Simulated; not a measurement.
Some atoms of an NVE trajectory of AlN (zinc blende; a metastable form), cell Al32N32, started from the crystal, held near 7 GPa [in the run: it stayed crystalline; mean temperature 303 K (target 300 K); density 3.28 g/cm³]; time step 1.0 fs, velocity Verlet. All values below come from PBE (plane waves, PAW). On the run's last frame a denser k-mesh moved the forces by 0.012 eV/Å rms, the static pressure by 0.11 GPa and the free energy by -15 meV/atom, which is about how far such values are converged.

| atom | mass (u) | x y z (Å) | v (Å/fs) | F (eV/Å) |
|---|---|---|---|---|
| N4 | 14.007 | 3.32073 3.35180 3.32119 | 0.000560 0.001409 -0.009148 | -1.0945 -0.1162 -0.7107 |
| N10 | 14.007 | 1.01951 3.34958 5.51504 | -0.002506 0.001428 0.008952 | 1.2090 -0.6281 -0.0824 |
| Al13 | 26.982 | -0.02461 0.03403 4.32278 | -0.001605 -0.000282 -0.002388 | 0.7800 0.0262 0.1650 |
| N20 | 14.007 | 3.23025 7.71830 3.32647 | -0.005051 -0.008477 0.002462 | 0.5427 0.5553 -0.4961 |
| N26 | 14.007 | 1.02601 7.74155 5.51377 | 0.009577 -0.005800 -0.000699 | 0.8773 0.2344 -0.4378 |
| N41 | 14.007 | 5.47432 1.16763 7.64909 | 0.000922 0.000559 -0.008075 | -0.4963 -0.0391 -0.3447 |

Task: Give their positions one step later.

Result: x' = x + vΔt + FΔt²/(2m), with 1 eV/(Å·u) = 0.0096485 Å/fs².
```
atom              x' y' z' (Å)
----  ------------------------
N4     3.32091 3.35317 3.31180
N10    1.01742 3.35079 5.52397
Al13  -0.02607 0.03376 4.32042
N20    3.22539 7.71002 3.32876
N26    1.03589 7.73583 5.51292
N41    5.47507 1.16818 7.64090
```
